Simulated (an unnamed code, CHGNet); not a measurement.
**GaSe (P-6m2, No. 187): properties by level of theory**

```csv
level (code),lattice parameter a (Å),c axis length (Å)
CHGNet 0.3.0,3.827,16.140
CHGNet-r²SCAN,3.779,15.978
PBEsol (unnamed code),3.747,16.342
r²SCAN+rVV10 (unnamed code),3.755,16.067
```

Caveats: the cell comes from a level without a dispersion term, which matters for the spacing of layers, chains or molecules (PBEsol, and both CHGNet potentials, whose PBE and r²SCAN training data have no such term). The unnamed code's density-functional and Hartree–Fock values are scalar-relativistic unless marked +SOC, with PAW data made under PBE.

Computed values are for the static lattice.

The unnamed code is a quantum-chemistry and plane-wave program.
